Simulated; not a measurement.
Structures of equal composition on the (111)A surface of zinc-blende AlP (Al plane on top): 2x2 Mg adatom at H3; 2x2 Mg adatom at T4. The slabs share one bottom face, and each structure is named by its start. These are constructed structures in small cells; real faces may alloy, dewet or reconstruct in larger ones, and not all known structures of the face are among them. Slabs of about 17 Å with all that they carry, Fermi-Dirac smearing of 0.025 eV. Bottom of the slabs: H caps. Relaxed from the named starts with such symmetry as they have, on meshes of like density; energies extrapolated to zero smearing; no spin-orbit coupling, no U. Spin-polarised runs, if any, are marked in brackets, and their order is one that fits the cell; the others ran without spin. Where a second, spin-polarised start was run, the lower counts.

Host crystal: zinc-blende AlP, with a band gap (PBE, scalar-relativistic without spin-orbit coupling).

Method: PBE (plane waves to 420 eV, PAW).

**Question.** Order them by energy per 1x1 cell (lowest first) at the level PBE.

**Answer.** 2x2 Mg adatom at T4 (0.000 eV [spin, 1.0 μB a cell], a narrow gap of 0.14 eV by band count), 2x2 Mg adatom at H3 (0.113 eV [spin, 3.0 μB a cell], gap 0.24 eV on the mesh)
